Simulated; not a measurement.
```
CELL_PARAMETERS angstrom
      3.94120     0.00000     0.00000
      0.00000     3.94120     0.00000
      0.00000     0.00000    45.90597
ATOMIC_POSITIONS crystal
  Mg 0.00000 0.00000 0.00129
  Se 0.50000 0.50000 0.99967
  Mg 0.50000 0.50000 0.05812
  Se 0.00000 0.00000 0.05974
  Na 0.00000 0.00000 0.12252
  Cl 0.50000 0.50000 0.12102
  Na 0.50000 0.50000 0.18441
  Cl 0.00000 0.00000 0.18474
  Na 0.00000 0.00000 0.24740
  Cl 0.50000 0.50000 0.24731
  Na 0.50000 0.50000 0.31007
  Cl 0.00000 0.00000 0.31009
  Na 0.00000 0.00000 0.37283
  Cl 0.50000 0.50000 0.37283
  Na 0.50000 0.50000 0.43558
  Cl 0.00000 0.00000 0.43558
  Na 0.00000 0.00000 0.49833
  Cl 0.50000 0.50000 0.49833
  Na 0.50000 0.50000 0.56108
  Cl 0.00000 0.00000 0.56108
  Na 0.00000 0.00000 0.62384
  Cl 0.50000 0.50000 0.62383
  Na 0.50000 0.50000 0.68658
  Cl 0.00000 0.00000 0.68659
  Na 0.00000 0.00000 0.74934
  Cl 0.50000 0.50000 0.74932
  Na 0.50000 0.50000 0.81201
  Cl 0.00000 0.00000 0.81210
  Na 0.00000 0.00000 0.87501
  Cl 0.50000 0.50000 0.87467
  Na 0.50000 0.50000 0.93689
  Cl 0.00000 0.00000 0.93839
```

These are PBE (plane waves to 420 eV, PAW) values and carry that method's errors. No spin–orbit coupling; PBE gaps are too small against experiment. Its k-point mesh 6×6×1, Fermi–Dirac width 0.01 eV.

This cell holds two materials in layers. Name them, and give its gap.

A (001) superlattice of 2 layers of MgSe and 14 of NaCl (both in the rock salt type), in-plane lattice that of BaO; the cell holds Mg2Se2Na14Cl14.
```
Quantity                                                                                 Value
-----------------------------------------------------------------------  ---------------------
strain of bulk MgSe held on this lattice, in plane and along the normal  +1.20 %, then -0.70 %
strain of bulk NaCl held on this lattice, in plane and along the normal  -2.17 %, then +1.10 %
PBE gap of the superlattice over the mesh and listed points off it                     2.63 eV
```
